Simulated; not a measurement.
Consider a (001) superlattice of 6 layers of CaO and 6 of CdO (both in the rock salt type), in-plane lattice that of CaO; the cell holds Ca6O12Cd6. Offsets are the edge of CdO less that of CaO.

Methods: PBE (plane waves to 420 eV, PAW); HSE06 with spin-orbit coupling (plane waves to 420 eV, PAW). Geometries and values that name no level are of the first. Values not marked SOC have no spin–orbit coupling; PBE gaps are too small against experiment. Its k-point mesh 9×9×1, Fermi–Dirac width 0.01 eV. HSE06 ran on meshes of its own (5×5×4, 5×5×1); its edges and gaps are taken over the mesh and over extra points off it, mostly where PBE has its edges.

Q: Predict its period, gap and band alignment.

A: 
- period = 28.55 Å
- in-plane lattice vector = 3.416 Å
- strain of bulk CdO held on this lattice, in plane and along the normal = +1.33 %, then -1.41 %
- PBE gap of the superlattice over the mesh and listed points off it = 0.33 eV
- HSE06+SOC gap of the superlattice over the mesh and listed points off it = 1.47 eV
- valence offset (HSE06+SOC) = +0.52 eV
- conduction offset (HSE06+SOC) = -4.08 eV
- alignment (HSE06+SOC) = type I (straddling)
